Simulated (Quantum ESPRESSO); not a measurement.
Worked example: self-consistent single point of CsCdCl₃ (Pm-3m, 5 atoms in the cell) in Quantum ESPRESSO

Method: LDA (PZ), GBRV 1.5 ultrasoft (LDA) pseudopotentials (plane waves; Quantum ESPRESSO 7.5).

The input file:

```fortran
&control
   calculation = 'scf'
   prefix = 'run'
   outdir = './tmp'
   pseudo_dir = './'
   tprnfor = .true.
   tstress = .true.
/
&system
   ibrav = 1
   celldm(1) = 10.05372660
   nat = 5
   ntyp = 3
   ecutwfc = 40
   ecutrho = 200
   occupations = 'fixed'
   nbnd = 23
/
&electrons
   conv_thr = 1e-10
   mixing_beta = 0.3
/
ATOMIC_SPECIES
Cs   132.9055  cs_lda_v1.uspp.F.UPF
Cd   112.4140  cd_lda_v1.uspp.F.UPF
Cl    35.4500  cl_lda_v1.4.uspp.F.UPF
ATOMIC_POSITIONS angstrom
Cs    0.00000000    0.00000000    0.00000000
Cd    2.66010150    2.66010150    2.66010150
Cl    0.00000000    2.66010150    2.66010150
Cl    2.66010150    0.00000000    2.66010150
Cl    2.66010150    2.66010150    0.00000000
K_POINTS automatic
5 5 5  0 0 0
```

Output, abridged:

```
     G-vector sticks info
     --------------------
     sticks:   dense  smooth     PW     G-vecs:    dense   smooth      PW
     Sum        1609    1289    365                48501    34697    5257

     bravais-lattice index     =            1
     lattice parameter (alat)  =      10.0537  a.u.
     unit-cell volume          =    1016.2047 (a.u.)^3
     number of atoms/cell      =            5
     number of atomic types    =            3
     number of electrons       =        42.00
     number of Kohn-Sham states=           23
     kinetic-energy cutoff     =      40.0000  Ry
     charge density cutoff     =     200.0000  Ry
     scf convergence threshold =      1.0E-10
     mixing beta               =       0.3000
     number of iterations used =            8  plain     mixing
     Exchange-correlation=  SLA  PZ   NOGX NOGC
                           (   1   1   0   0   0   0   0)

     crystal axes: (cart. coord. in units of alat)
               a(1) = (   1.000000   0.000000   0.000000 )
               a(2) = (   0.000000   1.000000   0.000000 )
               a(3) = (   0.000000   0.000000   1.000000 )

     reciprocal axes: (cart. coord. in units 2 pi/alat)
               b(1) = (  1.000000  0.000000  0.000000 )
               b(2) = (  0.000000  1.000000  0.000000 )
               b(3) = (  0.000000  0.000000  1.000000 )

     ./cs_lda_v1.uspp.F.UPF
     Pseudo is Ultrasoft + core correction, Zval =  9.0
     Using radial grid of  905 points,  6 beta functions with:
     Q(r) pseudized with  6 coefficients,  rinner =    1.500   1.500   1.500
                                                       1.500   1.500

     ./cd_lda_v1.uspp.F.UPF
     Pseudo is Ultrasoft + core correction, Zval = 12.0
     Using radial grid of  889 points,  6 beta functions with:
     Q(r) pseudized with  6 coefficients,  rinner =    1.000   1.000   1.000
                                                       1.000   1.000

     ./cl_lda_v1.4.uspp.F.UPF
     Pseudo is Ultrasoft + core correction, Zval =  7.0
     Using radial grid of  909 points,  6 beta functions with:
     Q(r) pseudized with  8 coefficients,  rinner =    1.300   1.300   1.300
                                                       1.300   1.300

     atomic species   valence    mass     pseudopotential
     Cs                9.00   132.90550     Cs( 1.00)
     Cd               12.00   112.41400     Cd( 1.00)
     Cl                7.00    35.45000     Cl( 1.00)

     48 Sym. Ops., with inversion, found

   Cartesian axes

     site n.     atom                  positions (alat units)
         1        Cs     tau(   1) = (   0.0000000   0.0000000   0.0000000  )
         2        Cd     tau(   2) = (   0.5000000   0.5000000   0.5000000  )
         3        Cl     tau(   3) = (   0.0000000   0.5000000   0.5000000  )
         4        Cl     tau(   4) = (   0.5000000   0.0000000   0.5000000  )
         5        Cl     tau(   5) = (   0.5000000   0.5000000   0.0000000  )

     number of k points=    10
                       cart. coord. in units 2pi/alat
        k(    1) = (   0.0000000   0.0000000   0.0000000), wk =   0.0160000
        k(    2) = (   0.0000000   0.0000000   0.2000000), wk =   0.0960000
        k(    3) = (   0.0000000   0.0000000   0.4000000), wk =   0.0960000
   [... 7 lines left out ...]

     Dense  grid:    48501 G-vectors     FFT dimensions: (  45,  45,  45)

     Smooth grid:    34697 G-vectors     FFT dimensions: (  45,  45,  45)

     Initial potential from superposition of free atoms

     starting charge      41.4681, renormalised to      42.0000

     negative rho (up, down):  7.024E-02 0.000E+00

     Self-consistent Calculation

     iteration #  1     ecut=    40.00 Ry     beta= 0.30
     Davidson diagonalization with overlap
     ethr =  1.00E-02,  avg # of iterations =  2.2

     Threshold (ethr) on eigenvalues was too large:
     Diagonalizing with lowered threshold

     Davidson diagonalization with overlap
     ethr =  2.20E-04,  avg # of iterations =  3.2

     negative rho (up, down):  7.009E-02 0.000E+00

     total energy              =    -277.94536367 Ry
     estimated scf accuracy    <       0.08740788 Ry

     iteration #  2     ecut=    40.00 Ry     beta= 0.30
     Davidson diagonalization with overlap
     ethr =  2.08E-04,  avg # of iterations =  2.0

     negative rho (up, down):  6.958E-02 0.000E+00

     total energy              =    -277.94589496 Ry
     estimated scf accuracy    <       0.01785388 Ry

     iteration #  3     ecut=    40.00 Ry     beta= 0.30
     Davidson diagonalization with overlap
     ethr =  4.25E-05,  avg # of iterations =  2.0

     negative rho (up, down):  6.887E-02 0.000E+00

     total energy              =    -277.94728196 Ry
     estimated scf accuracy    <       0.00286381 Ry

   [... 6 blocks of this kind left out ...]

     iteration # 10     ecut=    40.00 Ry     beta= 0.30
     Davidson diagonalization with overlap
     ethr =  4.84E-12,  avg # of iterations =  4.8

     negative rho (up, down):  6.864E-02 0.000E+00

     total energy              =    -277.94751374 Ry
     estimated scf accuracy    <          9.8E-10 Ry

     iteration # 11     ecut=    40.00 Ry     beta= 0.30
     Davidson diagonalization with overlap
     ethr =  2.34E-12,  avg # of iterations =  2.0

     negative rho (up, down):  6.864E-02 0.000E+00

     End of self-consistent calculation

          k = 0.0000 0.0000 0.0000 (  4385 PWs)   bands (ev):

   -16.4907 -10.7729 -10.2919 -10.2919  -3.9584  -3.9584  -3.9584  -3.7320
    -3.7320  -3.2996  -3.2996  -3.2996  -0.0881  -0.0881  -0.0881   1.7595
     1.7595   1.7595   2.0188   2.0188   2.0188   3.8149   8.0039

          k = 0.0000 0.0000 0.2000 (  4324 PWs)   bands (ev):

   -16.4885 -10.7320 -10.3090 -10.2903  -3.9747  -3.9747  -3.9608  -3.9580
    -3.7318  -3.2735  -3.2735  -3.2659  -0.0654  -0.0654   0.0042   1.6504
     1.6931   1.7302   1.7302   1.9638   1.9638   4.6128   8.4481

   [... 8 blocks of this kind left out ...]

     highest occupied, lowest unoccupied level (ev):     2.3382    3.8149

!    total energy              =    -277.94751375 Ry
     estimated scf accuracy    <          7.3E-12 Ry

     The total energy is the sum of the following terms:
     one-electron contribution =     -74.00177313 Ry
     hartree contribution      =      59.33355812 Ry
     xc contribution           =     -97.32121680 Ry
     ewald contribution        =    -165.95808194 Ry

     convergence has been achieved in  11 iterations

     negative rho (up, down):  6.864E-02 0.000E+00

     Forces acting on atoms (cartesian axes, Ry/au):

     atom    1 type  1   force =     0.00000000    0.00000000    0.00000000
   [... zero for the other atoms too ...]

     Total force =     0.000000     Total SCF correction =     0.000000

     negative rho (up, down):  6.864E-02 0.000E+00
          total   stress  (Ry/bohr**3)                   (kbar)     P=      -37.62
  -0.00025575   0.00000000   0.00000000          -37.62        0.00        0.00
   0.00000000  -0.00025575   0.00000000            0.00      -37.62        0.00
   0.00000000   0.00000000  -0.00025575            0.00        0.00      -37.62

   JOB DONE.
```

The run converged in 11 iterations.

The starting cell comes from a database of computed structures (which also holds hypothetical and non-ambient phases and stackings), without a prior relaxation at this level. Its lattice was rescaled by a random factor within 2.5 % of one. With a pressure of about -4 GPa the cell is away from its equilibrium volume at this level.

Cost on one core of a shared machine: roughly 60 s.
